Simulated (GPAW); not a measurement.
Several settings converged on a (001) slab of Mg (cut from a parent of space group no. 194; 2 atoms in the cell)

```yaml
crystal:
  lattice:
    - [3.20037, 0.00000, 0.00000]
    - [-1.60018, 2.77160, 0.00000]
    - [0.00000, 0.00000, 16.59721]
  atoms:
    - { symbol: Mg, position: [0.66667, 0.33333, 0.57824] }
    - { symbol: Mg, position: [0.33333, 0.66667, 0.42176] }
```

Base method: LDA (Perdew-Wang 92), LCAO dzp, GPAW PAW datasets LDA (gpaw-data 1.0.1) run with GPAW 25.7.0.

Base settings: mode = lcao; h = 0.18 Å; basis = dzp; xc = LDA; kpts = 6 6 1; mesh shift (steps) = 0 0 0; occupations.name = fermi-dirac; occupations.width = 0.1 eV; convergence.density = 1e-05 e/electron; symmetry.symmorphic = false.

Core times come from one kind of shared machine, to one figure; runs under 30 s give none.

**The vacuum**

The mesh stays at the base's, so the ladder's end is converged at best in this setting alone.

Only quantities that move along the ladder and can be compared are tabulated; forces are left out, as grid noise moves with the cell. At 3 and 5 Å the slab interacts with its periodic images, which the single k-point along the normal samples poorly, so the signs and sizes of those two energies are no measure of the binding between layers.

```tsv
vacuum between outermost atoms (Å)	free energy less the last step's (meV/atom)	core time / last (rough)
3.0	119.62	1
5.0	-26.00	0.8
14.0	-0.01	1
30.0	0.00	1
```

Smallest vacuum between outermost atoms (Å) that holds the free energy within 0.5 meV/atom of the last step, with all finer ones: 14.0; the step before is off by 26 meV/atom.

**The k-point mesh**

Only quantities that move along the ladder and can be compared are tabulated.

| kpts | free energy less the last step's (meV/atom) | largest difference of a force vector from the last step's (eV/Å) |
|---|---|---|
| 2 2 1 | 588.52 | 1.472 |
| 4 4 1 | -35.62 | 0.071 |
| 6 6 1 | 51.69 | 0.269 |
| 22 22 1 | 0.00 | 0.000 |

Coarsest kpts that holds the forces within 0.02 eV/Å: not settled: the last two steps still differ by 0.27 eV/Å, over half the tolerance, so the ladder does not show it.

Coarsest kpts that holds the free energy within 5 meV/atom: not settled: the last two steps still differ by 52 meV/atom, over half the tolerance, so the ladder does not show it.

**The real-space grid spacing**

The mesh stays at the base's, so the ladder's end is converged at best in this setting alone.

Only quantities that move along the ladder and can be compared are tabulated.

```tsv
h	free energy less the last step's (meV/atom)
0.255 Å	14.59
0.215 Å	11.10
0.18 Å	1.90
0.127 Å	0.00
```

Coarsest h that holds the free energy within 5 meV/atom of the last step, with all finer ones: 0.18 Å; the step before is off by 11 meV/atom.

On the base run: the starting cell has typed, rounded lattice constants, without a prior relaxation at this level. The slab is cut from that crystal, and its faces are unrelaxed. Its lattice was rescaled by up to half a per cent. Values carry the incompleteness of an atom-centred basis.
